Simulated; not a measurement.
The reference is GaSe in the beta-GaS type structure (space group P6_3/mmc, No. 194; a = 3.705 Å, c = 15.508 Å; layered, stacked along the Cartesian z axis).

Calculations: PBEsol-D3(BJ), PAW, 420 eV (no SOC).

Before the change:

The volume per atom is 23.04 Å³. The band gap comes out as 0.82 eV.

It is then changed as follows: the layers are restacked (one layer a cell, next layer not shifted, start P-6m2; a/√3 is a third of the long diagonal of a hexagonal layer's cell, and shifts in brackets are in units of the in-plane vectors) and relaxed.

Starting cell:

```yaml
crystal:
  lattice:
    - [-1.85241, -3.20846, 0.00000]
    - [-1.85241, 3.20846, 0.00000]
    - [0.00000, 0.00000, -7.75417]
  atoms:
    - { symbol: Se, position: [0.66667, 0.33333, 0.00000] }
    - { symbol: Ga, position: [0.33333, 0.66667, 0.84792] }
    - { symbol: Ga, position: [0.33333, 0.66667, 0.53683] }
    - { symbol: Se, position: [0.66667, 0.33333, 0.38475] }
```

Estimate the effect on the volume per atom.

The volume per atom rises by 1.83 Å³, from 23.04 Å³ to 24.87 Å³.

How does this affect the band gap?

The band gap rises by 0.53 eV, from 0.82 eV to 1.35 eV.

Estimate the effect on the gap character.

The gap character (in this cell's own zone, which can be folded) is indirect, H–A (87 % along) → A.

Predict the new energy relative to the base.

The energy goes up by 27 meV/atom.

Whether these cells are dynamically stable was not tested. k-point labels follow each cell's own Brillouin zone.
